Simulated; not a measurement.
# Several settings converged on a (100) slab of ZnS (cut from a parent of space group no. 186; 12 atoms in the cell)

```yaml
crystal:
  lattice:
    - [3.80090, 0.00000, 0.00000]
    - [0.00000, 6.22870, 0.00000]
    - [0.00000, 0.00000, 21.68061]
  atoms:
    - { symbol: Zn, position: [0.25000, 0.00000, 0.32287] }
    - { symbol: Zn, position: [0.75000, 0.50000, 0.37348] }
    - { symbol: S, position: [0.25000, 0.37500, 0.32287] }
    - { symbol: S, position: [0.75000, 0.87500, 0.37348] }
    - { symbol: Zn, position: [0.75000, 0.00000, 0.47470] }
    - { symbol: Zn, position: [0.25000, 0.50000, 0.52530] }
    - { symbol: S, position: [0.75000, 0.37500, 0.47470] }
    - { symbol: S, position: [0.25000, 0.87500, 0.52530] }
    - { symbol: Zn, position: [0.25000, 0.00000, 0.62652] }
    - { symbol: Zn, position: [0.75000, 0.50000, 0.67713] }
    - { symbol: S, position: [0.25000, 0.37500, 0.62652] }
    - { symbol: S, position: [0.75000, 0.87500, 0.67713] }
```

Base method: PBEsol, default PAW files made with PBE (plane waves).

Base settings: basis.ecutwfc = 420 eV; kpoints.mp_grid.grid = 5 3 1; hamiltonian.xc = pbesol; hamiltonian.pseudopotentials = {kind: paw} (the program's default PAW files); scf.occupations.method = fermi_dirac; scf.occupations.width = 0.02 eV.

The count of work is k-points × plane waves × bands × iterations; it is no time. Core times come from one kind of shared machine, to one figure; runs under 30 s give none.

**The vacuum**

The mesh stays at the base's, so the ladder's end is converged at best in this setting alone.

Only quantities that move along the ladder and can be compared are tabulated.

| vacuum between outermost atoms (Å) | free energy less the last step's (meV/atom) | largest difference of a force vector from the last step's (eV/Å) | gap on the mesh (eV) | count of work / last |
|---|---|---|---|---|
| 3.0 | -49.31 | 0.742 | 1.437 | 0.28 |
| 4.0 | -13.93 | 0.210 | 1.212 | 0.31 |
| 5.0 | -3.80 | 0.049 | 1.217 | 0.34 |
| 6.0 | -1.23 | 0.014 | 1.254 | 0.40 |
| 7.0 | -0.43 | 0.005 | 1.281 | 0.39 |
| 8.0 | -0.15 | 0.002 | 1.296 | 0.41 |
| 10.0 | -0.02 | 0.000 | 1.306 | 0.47 |
| 12.0 | 0.00 | 0.000 | 1.308 | 0.52 |
| 14.0 | 0.01 | 0.000 | 1.308 | 0.51 |
| 17.0 | 0.00 | 0.000 | 1.308 | 0.58 |
| 20.0 | 0.00 | 0.000 | 1.308 | 0.65 |
| 25.0 | 0.01 | 0.000 | 1.308 | 0.77 |
| 30.0 | 0.00 | 0.000 | 1.308 | 1.0 |

Smallest vacuum between outermost atoms (Å) that holds the free energy within 0.5 meV/atom of the last step, with all finer ones: 7.0, at 0.39 of the last step's count of work; the step before is off by 1.2 meV/atom.

Smallest vacuum between outermost atoms (Å) that holds the gap on the mesh within 0.05 eV of the last step, with all finer ones: 7.0, at 0.39 of the last step's count of work; the step before is off by 0.054 eV.

Smallest vacuum between outermost atoms (Å) that holds the forces within 0.01 eV/Å of the last step, with all finer ones: 7.0, at 0.39 of the last step's count of work; the step before is off by 0.014 eV/Å.

**The plane-wave cutoff**

The mesh stays at the base's, so the ladder's end is converged at best in this setting alone.

Only quantities that move along the ladder and can be compared are tabulated.

| basis.ecutwfc | free energy less the last step's (meV/atom) | largest difference of a force vector from the last step's (eV/Å) | gap on the mesh (eV) | count of work / last |
|---|---|---|---|---|
| 210 eV | 2462.54 | 0.026 | 1.491 | 0.13 |
| 250 eV | 597.97 | 0.075 | 1.377 | 0.16 |
| 295 eV | 83.27 | 0.029 | 1.322 | 0.21 |
| 355 eV | 5.84 | 0.006 | 1.308 | 0.24 |
| 420 eV | 1.42 | 0.001 | 1.308 | 0.32 |
| 505 eV | 0.27 | 0.000 | 1.309 | 0.47 |
| 630 eV | 0.05 | 0.000 | 1.309 | 0.65 |
| 840 eV | 0.00 | 0.000 | 1.309 | 1.0 |

Coarsest basis.ecutwfc that holds the gap on the mesh within 0.01 eV of the last step, with all finer ones: 355 eV, at 0.24 of the last step's count of work; the step before is off by 0.013 eV.

Coarsest basis.ecutwfc that holds the free energy within 5 meV/atom of the last step, with all finer ones: 420 eV, at 0.32 of the last step's count of work; the step before is off by 5.8 meV/atom.

Coarsest basis.ecutwfc that holds the forces within 0.005 eV/Å of the last step, with all finer ones: 420 eV, at 0.32 of the last step's count of work; the step before is off by 0.006 eV/Å.

**The depth of the relaxed slab**

On the (100) slab of ZnS (cut from a parent of space group no. 186; 4 atoms in the cell), and deeper slabs.

In this ladder: relax = atoms; relax.f_tol = 0.02 eV/Å.

Surface energy = (E_slab − N e_bulk)/2A, with e_bulk from the bulk crystal on its finest mesh (264 k-points); errors per atom of slab and bulk, whose meshes differ, grow with N.

The mesh stays at the base's, so the ladder's end is converged at best in this setting alone.

Only quantities that move along the ladder and can be compared are tabulated.

| atoms | surface energy (J/m²) | gap on the mesh (eV) | relaxation steps | core time / last (rough) |
|---|---|---|---|---|
| 4 | 0.369 | 2.793 | 6 | – |
| 8 | 0.464 | 2.370 | 8 | 0.3 |
| 16 | 0.483 | 2.224 | 6 | 0.7 |
| 20 | 0.485 | 2.202 | 6 | 1 |

Smallest size that holds the gap on the mesh within 0.1 eV of the last step, with all finer ones: 16; the step before is off by 0.17 eV.

Smallest size that holds the surface energy within 0.05 J/m² of the last step, with all finer ones: 8, at about 0.3 of the last step's time; the step before is off by 0.12 J/m².

On the base run: the starting cell has typed, rounded lattice constants, without a prior relaxation at this level. The slab is cut from that crystal, and its faces are unrelaxed. Its lattice was rescaled by up to half a per cent. Spin polarisation is off, though cut faces can carry moments; a gap of a slab can lie between surface states. In the base run, forces exceed 1 eV/Å.

Keys are those of the program.
